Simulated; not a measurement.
## Rh: strain along the normal

Rh (fcc, Fm-3m, 13.735 Å³/atom at rest) under an equal strain ε in the (111) plane with the normal axis free, as in a coherent film. r2SCAN in a plane-wave DFT program (PAW, default set), 500 eV, 30×30×30 Γ-centred mesh, Fermi-Dirac smearing 0.10 eV; ions are relaxed within the symmetry of each cell.

Here s stands for strain and y for normal strain.

```csv
strain (%),normal strain (%)
-1.25,0.71
-0.83,0.47
-0.42,0.23
0.00,0.00
0.42,-0.23
0.83,-0.46
1.25,-0.69
2.50,?
```

Fit y of the 7 rows that show it with a straight line. Means: s 0, y 0.004. About the means, the sum of products is -2.7151 and the sum of squares of s is 4.8556; the slope is their ratio. Least squares gives y = 0.004 - 0.5592·s. Residuals (row less fit): 0.007, 0.002, -0.009, -0.004, 0.001, 0.000, 0.005; standard error 0.006 (degrees of freedom: 5). The slope, -0.56, is the elastic response of the normal axis.

### Question
Estimate the missing y (s = 2.50); what did the run itself give?

### Answer
y = 0.004 - 0.5592 × 2.50 = -1.394%. The calculation gives -1.36%, 0.034% above the prediction (1.6 % of the range of y in the table, this row included). The row lies outside the fitted rows, so this is an extrapolation. The fitted rows stray from the line by less than 0.01, through rounding and a slight curvature.

One order more, fitted to all 13 runs of the series, follows each within 0.01, so the miss is the next term of a smooth law. In a metal these values are sensitive to mesh and smearing; energies are taken to zero smearing, stresses follow the free energy. Rows are the converged runs of the series near zero and its far end; series whose fitted rows scatter by over a few per cent of the range, as at a crossing or softening among them, aren't shown in this form. Most that stay on the fit to the last digits aren't either.
